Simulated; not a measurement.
## Effect of biaxial strain +1.25 %, plane normal [111], relaxed out of plane on TlCl

Base system: TlCl in the CsCl type structure (space group Pm-3m, No. 221; a = 3.900 Å). Axes: x, y, z lie along the cube axes.

It is then changed as follows: tensile biaxial strain of 1.25 % in the plane normal to [111], as in epitaxy on a mismatched substrate; the out-of-plane cell vector and the atoms relax.

Method: PBE, PAW, 420 eV (spin-orbit coupling left out). Settings: 9×9×9 k-points, 0.05 eV Fermi–Dirac smearing.

The volume per atom grows by 0.31 Å³ to 29.97 Å³ and the space group goes from Pm-3m (No. 221) to R-3m (No. 166). The shortest interatomic distance decreases by 0.0481 Å (3.378 Å → 3.329 Å) and the energy increases by 0.7 meV/atom. The pressure (mean of the normal stresses, compression positive) goes from zero to -2.0 kbar and the band gap rises by 0.02 eV to 2.22 eV. The gap character is direct at L and the electron mass goes from 0.18 mₑ along k, 0.31 mₑ across (at X) to 0.18 mₑ along k, 0.32 mₑ across (at X). The valley order (the lowest conduction-band minima on the path, energy above the VBM, named in the base's zone) changes from X along ⟨100⟩ 2.20 eV; R along ⟨111⟩ 2.72 eV to X along [100] 2.22 eV; R along [111] 2.70 eV and the out-of-plane strain is -1.42 %. The ratio −ε⊥/ε∥ is 1.14 and the mean in-plane stress (compression positive) is -0.3 GPa.

Spin-orbit coupling, missing from the scalar runs, can matter with Tl. Effective masses come from finite differences of ±0.01 Å⁻¹. Along k means along the line from Γ to the band edge. Whether these cells are dynamically stable was not tested. k-point labels follow each cell's own Brillouin zone.
